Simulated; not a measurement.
Start of a relaxation of germanene on germanene on germanene (facing Ge atop Ge, held by symmetry; germanene a predicted or substrate-bound sheet, here free):

```xyz
6
Lattice="4.0208 0.0000 0.0000 -2.0104 3.4821 0.0000 0.0000 0.0000 26.7400" Properties=species:S:1:pos:R:3 pbc="T T T"
Ge     0.0000     2.3214     9.0000
Ge     2.0104     1.1607     9.6800
Ge     2.0104     1.1607    13.0300
Ge     0.0000     0.0000    13.7100
Ge    -2.0104     3.4821    17.0600
Ge     0.0000     2.3214    17.7400
```

Level of theory: PBE+D3(BJ) (plane waves to 420 eV, PAW). Scalar-relativistic, without spin–orbit coupling. Its k-point mesh 12×12×1, Fermi–Dirac width 0.05 eV. A dipole correction is on.

Held fixed: the whole cell; free forces relaxed under 0.012 eV/Å.

Problem. What does it relax into, and how much energy is released?

Solution. The energy falls by 0.602 eV, and the end has space group P-3m1, which the start had and the run cannot lower; the largest move of an atom within the cell is 0.731 Å (Ge5).

```xyz
6
Lattice="4.0208 0.0000 0.0000 -2.0104 3.4821 0.0000 0.0000 0.0000 26.7400" Properties=species:S:1:pos:R:3 pbc="T T T"
Ge     0.0000     2.3214     9.6091
Ge     2.0104     1.1607    10.4109
Ge     2.0104     1.1607    12.9620
Ge     0.0000     0.0000    13.7780
Ge    -2.0104     3.4821    16.3291
Ge     0.0000     2.3214    17.1309
```
